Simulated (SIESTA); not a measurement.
```
CELL_PARAMETERS angstrom
      0.00000     3.85176     3.85176
      3.85176     0.00000     3.85176
      3.85176     3.85176     0.00000
ATOMIC_POSITIONS crystal
  La 0.25375 0.25375 0.25375
  La 0.00000 0.00000 0.00000
  Ru 0.62500 0.62500 0.12500
  Ru 0.62500 0.12500 0.62500
  Ru 0.62500 0.62500 0.62500
  Ru 0.12500 0.62500 0.62500
```

Computed with GGA PBEsol, numerical atomic orbitals DZP, PseudoDojo PBEsol standard norm-conserving potentials (rewritten from UPF to PSML) run with SIESTA 5.4.2.

The set-up and first iterations of a SIESTA log for LaRu₂ (R3m, 6 atoms in the cell):

```
reinit: Reading from file input.fdf

reinit: System Name: LaRu2
reinit: System Label: LaRu2

coor:   Atomic-coordinates input format  =     Fractional

siesta: Atomic coordinates (Bohr) and species
siesta:      3.69393   3.69393   3.69393  1        1
siesta:      0.00000   0.00000   0.00000  1        2
siesta:      5.45908   5.45908   9.09847  2        3
siesta:      5.45908   9.09847   5.45908  2        4
siesta:      9.09847   9.09847   9.09847  2        5
siesta:      9.09847   5.45908   5.45908  2        6

siesta: System type = bulk

initatomlists: Number of atoms, orbitals, and projectors:      6   114   136

siesta: ******************** Simulation parameters ****************************
redata: Spin configuration                          = none
redata: Time-Reversal Symmetry                      = T
redata: Number of Atomic Species                    =        2
redata: Mesh Cutoff                                 =   350.0000 Ry
   [... lines left out ...]
diag: Parallel block-size                           = 64
diag: Parallel distribution                         =     1 x     1
diag: Used triangular part                          = Lower
diag: Absolute tolerance                            =  0.100E-15
diag: Orthogonalization factor                      =  0.100E-05
diag: Memory factor                                 =  1.0000

superc: Internal auxiliary supercell:     5 x     5 x     5  =     125
superc: Number of atoms, orbitals, and projectors:    750  14250  17000

                        Single-point calculation

superc: Internal auxiliary supercell:     5 x     5 x     5  =     125
superc: Number of atoms, orbitals, and projectors:    750  14250  17000

outcell: Unit cell vectors (Ang):
        0.000000    3.851761    3.851761
        3.851761    0.000000    3.851761
        3.851761    3.851761    0.000000

outcell: Cell vector modules (Ang)   :    5.447213    5.447213    5.447213
outcell: Cell angles (23,13,12) (deg):     60.0000     60.0000     60.0000
outcell: Cell volume (Ang**3)        :    114.2899
new_DM -- step:     1
Initializing Density Matrix...

Attempting to read DM from file... Failed...
DM filled with atomic data:

InitMesh: MESH = 54 x 54 x 54 = 157464
InitMesh: Mesh cutoff (required, used) =   350.000   407.410 Ry

stepf: Methfessel-Paxton step function
       Using Hermite-Gauss polynomials of order  0
        iscf     Eharris(eV)        E_KS(eV)     FreeEng(eV)     dDmax    Ef(eV) dHmax(eV)
   scf:    1   -12482.309179   -12769.267992   -12769.355959  1.886749 -1.284194 31.171302
   scf:    2   -12767.589023   -12873.637880   -12873.713640  1.573795 -5.083917 12.026025
   scf:    3   -12904.182419   -12895.027754   -12895.094785  0.243303 -3.819985  4.418906
   scf:    4   -12888.838985   -12894.284252   -12894.324344  0.170029 -3.555527  4.741900
   scf:    5   -12887.249261   -12892.297896   -12892.348709  0.200658 -3.558032  4.888251
```

How does the run end?

The run ended unconverged after 150 iterations. It gives no final result for the task that was set. The log goes on:

```
   [... 141 lines left out ...]
   scf:  147   -12896.812593   -12896.812603   -12896.874400  0.000138 -3.909357  0.005033
   scf:  148   -12896.812613   -12896.812610   -12896.874400  0.000161 -3.909352  0.005064
   scf:  149   -12896.812594   -12896.812604   -12896.874400  0.000147 -3.909357  0.004134
   scf:  150   -12896.812607   -12896.812608   -12896.874400  0.000129 -3.909354  0.004394
SCF_NOT_CONV: SCF did not converge in maximum number of steps (required).
SCF_NOT_CONV: SCF did not converge in maximum number of steps (required).
Geom step, scf iteration, dDmax, dHmax:    0   150      0.000129     0.000323
Geom step, scf iteration, dDmax, dHmax:    0   150      0.000129     0.000323

ABNORMAL_TERMINATION
ABNORMAL_TERMINATION
Stopping Program from Node:    0
Stopping Program from Node:    0
```

The starting cell comes from a database of computed structures (which also holds hypothetical and non-ambient phases and stackings), without a prior relaxation at this level. Its lattice was rescaled by up to half a per cent. One atom was moved a little off its site on purpose. Values carry the incompleteness of an atom-centred basis.

The run was DFT, GGA PBEsol, numerical atomic orbitals DZP, PseudoDojo PBEsol standard norm-conserving potentials (rewritten from UPF to PSML). Main settings of its input:

XC.functional: GGA
XC.authors: PBEsol
potentials: PseudoDojo PBEsol standard
PAO.BasisSize: DZP
PAO.EnergyShift: 0.02 Ry
MeshCutoff: 350 Ry
kgrid.MonkhorstPack: 3 3 3
OccupationFunction: MP
OccupationMPOrder: 0
ElectronicTemperature: 0.1 eV
MaxSCFIterations: 150
SCF.Mixer.Method: Broyden
